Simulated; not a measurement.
Given:

```xyz
10
Lattice="3.3245 0.0000 0.0000 0.0000 3.3245 0.0000 0.0000 0.0000 24.4031" Properties=species:S:1:pos:R:3 pbc="T T T"
F      0.8311    -0.8311     7.4913
Na     2.4934     0.8311     7.5168
F      2.4934    -2.4934     9.8531
Na     4.1556    -0.8311     9.8482
F      4.1556    -4.1556    12.2016
Na     5.8179    -2.4934    12.2016
F      5.8179    -5.8179    14.5500
Na     7.4801    -4.1556    14.5550
F      7.4801    -7.4801    16.9118
Na     9.1424    -5.8179    16.8864
```

No spin polarisation.

Computed with PBE (PAW; 420 eV plane waves; spin-orbit coupling left out). k-mesh 10×10×1 (Γ-centred); smearing 0.05 eV (Fermi–Dirac). The cell is a slab with vacuum along z.

Q: Predict the band gap and gap character.

A: The band gap comes out as 5.65 eV and the gap character is direct at Γ.

Stability against distortions was not tested. The cell was made from NaF in the rock salt structure (space group Fm-3m, No. 225) by this change: a free-standing slab of 5 layers (10 atoms, 2 a layer) is cut normal to the z axis, with 15 Å of vacuum and the in-plane cell held at bulk.
